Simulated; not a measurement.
# SiCl3 on the (111) surface of silicon (2x1 π-bonded chains, buckling started the other way; a constructed slab, bottom: 2 H on 2 bottom sites), one in a cell of 52 Å², started at the site 'over Si at depth 1.3 Å #2'

Level of theory: PBE (plane waves to 420 eV, PAW).

Model: 40-atom slab, 12.2 Å thick at the start with caps and adatoms under the adsorbate (thin: gaps and levels are the slab's own), 3x3x1 mesh, Fermi-Dirac 0.01 eV, dipole correction, 20 atoms held, the rest relaxed; no symmetry held; spin-polarised, ending with about 1.0 μB a cell; orders that need a larger cell were not tried, no spin-orbit, no U, no dispersion correction. At the end it is bonded to Si. In PBE it is, or lies within 0.03 eV of, the lowest of the starts that converged.

```
Property                                                                                                                                                          Result
--------------------------------------------------------------------------------------  --------------------------------------------------------------------------------
adsorption energy against SiCl4(g) − ½ Cl2(g)                                                                                                                    1.13 eV
change of the step from the bottom to the top vacuum level, against the clean slab                                                                               0.54 eV
energy released by relaxation                                                                                                                                    2.90 eV
height of the binding atom over the mean of the host atoms within 0.3 Å of the top one                                                                           2.291 Å
magnetic moment of the cell                                                                                                                                      1.00 μB
nearest host atoms of the binding atom                                                                                          Si at 2.35 Å, Si at 3.67 Å, Si at 3.67 Å
largest move of a host atom                                                                                                                                       0.54 Å
caution                                                                                 the clean host was not checked against rearrangement in a larger or rattled cell
note                                                                                                     in the relaxation the adsorbate left its starting site by 1.1 Å
cost                                                                                                                              about 40 core-minutes (a rough figure)
```

A negative adsorption energy means that the adsorbate is more stable on the surface than in its reference.
